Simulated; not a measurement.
A bare RuAl wire along [100], square section, 8 atoms a period, stretched and compressed along its axis from its relaxed period of 2.627 Å, atoms relaxed at each length.

Method: PBE (plane waves to 420 eV, PAW). Mesh 1×1×20. No spin polarisation, so a magnetic state wasn't tested. Periodic along z alone, with about 11 Å of vacuum beside it. An idealised model, cut from the bulk lattice. It keeps the symmetry and period of its start, so it need not be a minimum against all distortions. Buckling under compression is shut out by symmetry and the short period. Energies are free energies at a Fermi–Dirac width of 0.05 eV, from the unstrained cell.

```csv
strain (%),energy (meV a period),axial force (nN)
-3.0,+95,-4.19
-1.5,(withheld),(withheld)
0.0,0,-0.01
+1.5,(withheld),(withheld)
+3.0,+62,+2.26
+6.0,+203,+3.38
```

### Question
Some entries are withheld; supply them.

### Answer

- +1.5, energy (meV a period): +17
- +1.5, axial force (nN): +1.35
- -1.5, energy (meV a period): +22
- -1.5, axial force (nN): -1.86
